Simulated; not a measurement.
Cost and result by functional for the surface energy of the (322) surface of fcc La in its 1x1 cell, outermost plane spacing 0.64 Å in the ideal cut, in the program (plane waves, PAW). Single points on the PBE structure, on one kind of machine; costs are rough ratios of the slab run's core time (references not counted) to the cheapest single point. r2SCAN's cost holds its higher cutoff (500 against 420 eV). Differences are taken against r2SCAN for comparison alone: no measured value is at hand, so the table doesn't rank accuracy.

Set-up: 17 atoms, 10.3 Å thick at the start (thin: gaps and levels are the slab's own); mesh 10x3x1; 0.1 eV smearing; dipole correction on; all atoms relaxed; start symmetry kept, larger cells not searched; no spin, no spin-orbit, no U. These notes are the PBE run's.

```tsv
functional	relative cost	surface energy (J/m²)	less r2SCAN (J/m²)
PBEsol	1	0.86	0.07
RPBE	1	0.67	-0.12
LDA	1	0.90	0.11
r2SCAN	2	0.79	0.00
PBE (the relaxed run's value)	–	0.76	-0.03
```

The values span 0.22 J/m², while the single points' costs differ by a factor of roughly 2. Differences are of unrounded values.

The program is an electronic-structure code.
